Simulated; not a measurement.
Base system: GaN in the rock salt structure (space group Fm-3m, No. 225).

```
CELL_PARAMETERS angstrom
      0.00000     2.10973     2.10973
      2.10973     0.00000     2.10973
      2.10973     2.10973     0.00000
ATOMIC_POSITIONS crystal
  Ga 0.00000 0.00000 0.00000
  N  0.50000 0.50000 0.50000
```

The values are results of PBEsol, PAW, 420 eV (scalar-relativistic without spin-orbit coupling), not measurements.

For the base:

The width of the top valence band comes out as 4.70 eV and the lattice parameter a is 4.219 Å. The smallest direct gap comes out as 2.80 eV.

One thing is altered: a negative pressure, −2 GPa.

### Question
Predict the new width of the top valence band.

### Answer
The width of the top valence band falls by 0.02 eV to 4.68 eV.

### Question
What does the calculation give for the lattice parameter a after the change?

### Answer
The lattice parameter a grows by 0.0124 Å, from 4.219 Å to 4.232 Å.

### Question
What happens to the smallest direct gap?

### Answer
The smallest direct gap shrinks by 0.11 eV to 2.69 eV.

Load acts through the strain it causes; cell and atoms are relaxed under it. No phonon test of stability was made. This is not the structure that GaN has at room temperature and ambient pressure.
